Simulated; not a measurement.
The reference is TiAl (space group P4/mmm, No. 123; relaxed with 0.1 eV smearing).

```yaml
crystal:
  lattice:
    - [2.82388, 0.00000, 0.00000]
    - [0.00000, 2.82388, 0.00000]
    - [0.00000, 0.00000, 4.07463]
  atoms:
    - { symbol: Al, position: [0.50000, 0.50000, 0.50000] }
    - { symbol: Ti, position: [0.00000, 0.00000, 0.00000] }
```

Cartesian axes are those of the cell as printed.

Method: PBE (plane waves to 420 eV, PAW, no SOC), earlier PAW set.

Strains are applied to the cell and any free atomic positions relax; under stress the whole cell relaxes.

One change was made to it. Results:

```tsv
quantity	base	after
energy relative to the base (free energy F)	0 meV/atom	+13 meV/atom
shortest interatomic distance	282.4 pm	276.9 pm
```

**Question.** What was done to the base?
A. uniaxial stress, 8 GPa tension along z
B. uniaxial strain ε_zz = −0.54 %
C. strain tensor (xx, yy, zz, yz, xz, xy) = (+0.67, −1.45, −1.85, −0.13, −1.09, −1.90) %

**Answer.** C, strain tensor (xx, yy, zz, yz, xz, xy) = (+0.67, −1.45, −1.85, −0.13, −1.09, −1.90) %. For comparison, the energy relative to the base in the other runs: uniaxial stress, 8 GPa tension along z gives +28 meV/atom; uniaxial strain ε_zz = −0.54 % gives +0.3 meV/atom.

Stability under load was not tested beyond the relaxation. The final runs are not spin-polarised.

The program is a first-principles code.
